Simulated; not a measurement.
Input and output of a self-consistent single point for RbTl3 (Fm-3m, 4 atoms in the cell) (unnamed code).

Level of theory: LDA (PW92) with spin-orbit coupling, PAW files made with PBE (plane waves; the unnamed code).

```
CELL_PARAMETERS angstrom
      0.00000     4.18059     4.18059
      4.18059     0.00000     4.18059
      4.18059     4.18059     0.00000
ATOMIC_POSITIONS crystal
  Rb 0.00000 0.00000 0.00000
  Tl 0.25000 0.25000 0.25000
  Tl 0.75000 0.75000 0.75000
  Tl 0.50000 0.50000 0.50000
```

Reference input (self-consistent single point, DFT, LDA (PW92), plane waves, PAW files made with PBE): kpoints.mp_grid.grid = 7 7 7; hamiltonian.xc = lda; hamiltonian.pseudopotentials = {kind: paw} (the program's default PAW files); scf.occupations.method = gaussian; scf.occupations.width = 0.1 eV. This run's input differs from it in these lines:

Unnamed-code input:
```diff
@@ -14,3 +14,6 @@
   xc: lda
-  pseudopotentials: { paw: { folder: ./paw }, kind: paw }
+  pseudopotentials: { paw: { folder: ./paw }, kind: paw_fr }
+magnetization:
+  noncollinear: true
+  spin_orbit: true
 scf:
```

Log, with long lists cut:

```
SCF iter   1: F=—  HF=-36718.774767 eV  |F-HF|=—  |Δ(HF+E_count)|=         —  Δρ=1.82e-2  dr2=8.34e-1  dr2_m=0.00e0 (ungated)  ethr=3.10e-3  |M|=0.00e0 ∫|m|=0.00e0 μB  |m|>n=0.0e0 m-floor=0.0e0 τ_xc=0.0e0  β_m=0.30  ⟨swp⟩=7.7  Hψ=2699  notcnv=0
all-band conjugate gradients solve this SCF's bands
preconditioner: auto → Resta (q_TF=auto, 2.266 Å⁻¹)
   [... lines left out ...]
SCF iter   7: F=—  HF=-36718.399899 eV  |F-HF|=—  |Δ(HF+E_count)|=   7.99e-7  Δρ=1.26e-5  dr2=3.70e-7  dr2_m=0.00e0 (ungated)  ethr=1.14e-8  |M|=0.00e0 ∫|m|=0.00e0 μB  |m|>n=0.0e0 m-floor=0.0e0 τ_xc=0.0e0  β_m=0.93  ⟨swp⟩=2.0  Hψ=923  notcnv=0  defer=72
SCF iter   8: F=-36718.399899 eV  HF=-36718.399899 eV  |F-HF|=6.55e-11  |Δ(HF+E_count)|=   8.60e-8  Δρ=2.79e-6  dr2=1.28e-8  dr2_m=0.00e0 (ungated)  ethr=2.08e-10  |M|=0.00e0 ∫|m|=0.00e0 μB  |m|>n=0.0e0 m-floor=0.0e0 τ_xc=0.0e0  ⟨swp⟩=11.0  Hψ=2819  notcnv=0
SCF 1 converged in 8 iterations: F = -36718.399899 eV  dr2 = 1.28e-8
Magnetization: |M| = 0.0000 μB,  M = (+0.0000, +0.0000, +0.0000) μB
Absolute magnetization: 0.0000 μB (∫|m|)
  site 0: m = (+0.0000, +0.0000, +0.0000) μB, |m| = 0.0000 μB  (R = 1.49 Å)
  site 1: m = (+0.0000, +0.0000, +0.0000) μB, |m| = 0.0000 μB  (R = 1.49 Å)
  site 2: m = (+0.0000, +0.0000, +0.0000) μB, |m| = 0.0000 μB  (R = 1.49 Å)
  site 3: m = (+0.0000, +0.0000, +0.0000) μB, |m| = 0.0000 μB  (R = 1.49 Å)
Free energy (F): -36718.399899 eV
Internal energy: -36718.395339 eV  (E = F + TS)
E sigma→0 (E₀):  -36718.397619 eV
Entropy (-TS):   -0.004560 eV (-1.140 meV/atom)
Fermi energy:    6.976254 eV
--- Forces (eV/Å), atoms counted from 1 ---
  atom   1  Rb    -0.00000000     0.00000000     0.00000000
   [... zero for the other atoms too ...]
--- Stress (GPa, compression-positive) ---
       -3.662480       0.000000      -0.000000
       -0.000000      -3.662480      -0.000000
       -0.000000      -0.000000      -3.662480
  P = ⅓ Tr σ = -3.6625 GPa (-36.625 kbar)
  The stress holds the Pulay correction. Without it, at fixed plane waves, as pw.x and ABINIT print it: P = -3.6898 GPa
```

The run converged in 8 iterations. Against the reference run the pressure moves little (-3.64 to -3.66 GPa).

The starting cell comes from a database of computed structures (which also holds hypothetical and non-ambient phases and stackings), without a prior relaxation at this level. Its lattice was rescaled by a random factor within 2.5 % of one. With a pressure of about -4 GPa the cell is away from its equilibrium volume at this level. The unnamed code's pressure includes its estimate of the finite-basis (Pulay) stress.
